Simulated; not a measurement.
The structure below was relaxed with PBE, PAW, 420 eV (spin-orbit coupling left out), earlier PAW set.

```
CELL_PARAMETERS angstrom
      0.00000     2.87314     2.87314
      2.87314     0.00000     2.87314
      2.87314     2.87314     0.00000
ATOMIC_POSITIONS crystal
  Mg 0.00000 0.00000 0.00000
  Rh 0.75000 0.75000 0.75000
```

Task: Find the space group and the Wyckoff positions.

Result: Space group F-43m (No. 216); a = 5.7463 Å, b = 5.7463 Å, c = 5.7463 Å, α = 90.00°, β = 90.00°, γ = 90.00°

| atom | site | symmetry | x | y | z |
|---|---|---|---|---|---|
| Mg | 4a | -43m | 0.0000 | 0.0000 | 0.0000 |
| Rh | 4c | -43m | 0.2500 | 0.2500 | 0.2500 |

No phonon test of stability was made. The final runs are not spin-polarised. The cell was made from MgTe by this change: Te → Rh; the result is a hypothetical phase, not in the database extracts checked. MgRh has a high density of states at the Fermi level and may be magnetic at this level.
